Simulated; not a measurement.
Cost and result by functional for the adsorption energy of N on the 1x1 (001) (indexed on the two-atom tetragonal cell) surface of TiAl (cut with top plane Al), one in a 2x2 cell, started at the site 'hollow Al-Al-Al-Al over Ti at depth 1.9 Å', in the program (plane waves, PAW). Single points on the PBE structure, on one kind of machine; costs are rough ratios of the slab run's core time (references not counted) to the cheapest single point. r2SCAN's cost holds its higher cutoff (500 against 420 eV). The yardstick is r2SCAN, the highest level run here, not a measurement.

Slab: 21 atoms, 7.9 Å thick at the start under the adsorbate (thin: gaps and levels are the slab's own); k 5x5x1, smearing 0.1 eV, dipole-corrected; 8 atoms held, the rest relaxed; start symmetry kept, larger cells not searched; no spin, no spin-orbit, no U, no dispersion correction. At the end it is bonded to 4 Al + Ti. In PBE it is, or lies within 0.03 eV of, the lowest of the starts that converged. These notes are the PBE run's. Adsorption energies are against ½ N2(g). A negative adsorption energy means that the adsorbate is more stable on the surface than in its reference.

```json
[
 {"functional": "RPBE", "relative cost": "1", "adsorption energy (eV)": "-0.82", "less r2SCAN (eV)": "0.44"},
 {"functional": "r2SCAN", "relative cost": "2", "adsorption energy (eV)": "-1.27", "less r2SCAN (eV)": "0.00"},
 {"functional": "PBE (the relaxed run's value)", "relative cost": "–", "adsorption energy (eV)": "-1.06", "less r2SCAN (eV)": "0.20"}
]
```

Of the other levels, PBE lies closest to r2SCAN (0.20 eV) and RPBE furthest (0.44 eV). Differences are of unrounded values. Closeness to the yardstick is no proof of accuracy.

The program is a quantum-chemistry and plane-wave code.
